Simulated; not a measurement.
# Element substitutions in Mg3Sb2

Base system: Mg₃Sb₂ (space group P-3m1, No. 164).

Space group P-3m1 (No. 164); a = 4.5508 Å, b = 4.5508 Å, c = 7.1806 Å, α = 90.00°, β = 90.00°, γ = 120.00°

```
atom  site  symmetry       x       y       z
----  ----  --------  ------  ------  ------
Sb      2d       3m.  0.3333  0.6667  0.2242
Mg      1a      -3m.  0.0000  0.0000  0.0000
Mg      2d       3m.  0.6667  0.3333  0.3674
```

Each row replaces one element on all its sites; cell and atoms are relaxed.

Levels (PAW): PBEsol (420 eV, without spin-orbit coupling); r2SCAN (500 eV, no SOC).

Band gaps by level, all at the geometries relaxed with PBEsol:

| case | PBEsol | r2SCAN |
|---|---|---|
| base | 0.15 eV | 0.55 eV |
| Sb → Fe | zero | zero |
| Mg → Ca | 0.35 eV | 0.63 eV |

Mg3Fe2 was run ferromagnetic, and other magnetic orders were not ruled out; the other two compounds were run without spin polarisation. Single points use the geometry relaxed with PBEsol. Spin-orbit coupling, missing from the scalar runs, can matter with Sb. Stability against distortions was not tested. As relaxed here, Mg3Fe2 and Ca3Sb2 are hypothetical phases, not in the database extracts checked. Mg3Fe2 and Ca3Sb2 changed shape or symmetry markedly on relaxing and may have left the parent's structure type. A zero or small gap of Mg3Sb2 can be the functional's error rather than a property of the material.
